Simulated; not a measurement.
A computed series for GaP: element substitutions

The parent structure is GaP in the zinc blende structure (space group F-43m, No. 216).

```cif
data_Ga4P4
_chemical_formula_sum 'P4 Ga4'
_space_group_name_H-M_alt 'F-43m'
_space_group_IT_number 216
_space_group_name_Hall 'F -4 2 3'
_cell_length_a 5.43898
_cell_length_b 5.43898
_cell_length_c 5.43898
_cell_angle_alpha 90.000
_cell_angle_beta 90.000
_cell_angle_gamma 90.000
loop_
_atom_site_label
_atom_site_type_symbol
_atom_site_symmetry_multiplicity
_atom_site_Wyckoff_symbol
_atom_site_fract_x
_atom_site_fract_y
_atom_site_fract_z
_atom_site_occupancy
P1 P 4 c 0.25000 0.25000 0.25000 1
Ga1 Ga 4 a 0.00000 0.00000 0.00000 1
```
(The calculation used a cell of 2 atoms; values per cell refer to that cell.)

Each row replaces one element on all its sites; cell and atoms are relaxed.

Calculations: PBEsol, PAW, 420 eV (without spin-orbit coupling), earlier PAW set.

```csv
variant,band gap,lattice parameter a
base,1.45 eV,5.439 Å
P → Fe,zero,[?]
Ga → B,1.11 eV,[?]
Ga → Cu,zero,5.125 Å
```

Task: Complete the table.

Result: 
- P → Fe, lattice parameter a: 5.430 Å
- Ga → B, lattice parameter a: 4.520 Å

Other magnetic orders, which the real material may have, were not ruled out. Stability against distortions was not tested. As relaxed here, GaFe and CuP are hypothetical phases, not in the database extracts checked. Spin-polarised in the final run: GaFe; the other runs are not.
